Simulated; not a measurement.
The starting structures come from a database of crystals and need not be the phases stable at ambient conditions.

 Where the default PAW files enter, the runs use the earlier of the program's two default sets.

Inside the gap of an insulator the Bloch states are evanescent, with a wavenumber k + iκ along the transport direction.

Data:

```xyz
4
Lattice="3.7547 0.0000 0.0000 0.0000 6.2060 0.0000 1.8773 0.0000 3.2517" Properties=species:S:1:pos:R:3 pbc="T T T"
Si     1.8773     5.8149     1.0839
Si     3.7547     0.3910     2.1678
Si     3.7547     2.7119     2.1678
Si     1.8773     3.4940     1.0839
```

Space group of this cell: P6_3/mmc. The cell is strained (all lengths scaled by 0.98); by r2SCAN its mean pressure is 6.9 GPa.

Transport runs along the normal of the first two printed cell vectors, the (100) plane of the conventional cell.

The gap is the functional's own, uncorrected, and κ follows it; spin-orbit coupling is left out. Mid-gap values are interpolated between the computed energies.

### Question
State the band gap and the smallest decay constant κ at mid-gap according to r2SCAN.

### Answer
Gap 0.46 eV on a 10×6×10 mesh; κ = 0.09 1/Å, nearly the same at the zone centre and at the zone edge (0.5, 0) of the plane's reciprocal cell.
